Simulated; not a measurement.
# By hand: formation energy of YNbN3 (R3c) from the elements

This concerns the formation energy of YNbN3 (R3c) from the elements. Reaction: Y (hcp) + Nb (bcc) + 3/2 N2 (gas) → YNbN3 (R3c). Negative: the products are lower in energy. The value is per atom of the solid.

YNbN3 (R3c), 10 atoms in the cell; this is a structure built by hand that this text hasn't matched to a measured one; metallic (partly filled levels) with PBE; spin state with PBE: parallel moments, net moment 1.9 μB a cell. Conventional cell: a = b = 5.632 Å, c = 14.306 Å, α = β = 90.00°, γ = 120.00°.

Setting: static, neutral cells (PAW) whose structures rest at the PBE level. The program runs with its default PAW set. Other levels take these structures, unless marked own geometry. The lattices are those relaxed with PBE, so at other levels the solids can be strained, which adds to the spread. A dispersion term (D3(BJ), or D4 for r2SCAN) was computed beside these levels and is taken off wherever the name lacks it. No Hubbard U is applied. No search over spin orders was made beyond those shown. Where moments are parallel, another order may lie lower.

Total energies of the cells in eV, at zero smearing width. They compare only within one column; the weights balance every element.

| cell | atoms | weight | r2SCAN | r2SCAN (own geometry) |
|---|---|---|---|---|
| YNbN3 (R3c) | 10 | +1 | -19166.80252 | -19166.81113 |
| Y (hcp) | 2 | −1 | -7719.41305 | -7719.41585 |
| Nb (bcc) | 1 | −2 | -4563.62950 | -4563.63008 |
| N2 (gas) | 2 | −3 | -769.61785 | -769.62400 |

r2SCAN: (-19166.80252) − (-7719.41305) − 2 × (-4563.62950) − 3 × (-769.61785) = -11.277 eV; dividing by 10 atoms gives -1.13 eV/atom.

r2SCAN (own geometry): (-19166.81113) − (-7719.41585) − 2 × (-4563.63008) − 3 × (-769.62400) = -11.263 eV; dividing by 10 atoms gives -1.13 eV/atom.

What follows from the r2SCAN value: A formula unit of YNbN3 has 5 atoms, so it forms with -1.1277 × 5 = -5.638 eV, or -544.0 kJ/mol at 96.485 kJ/mol per eV.
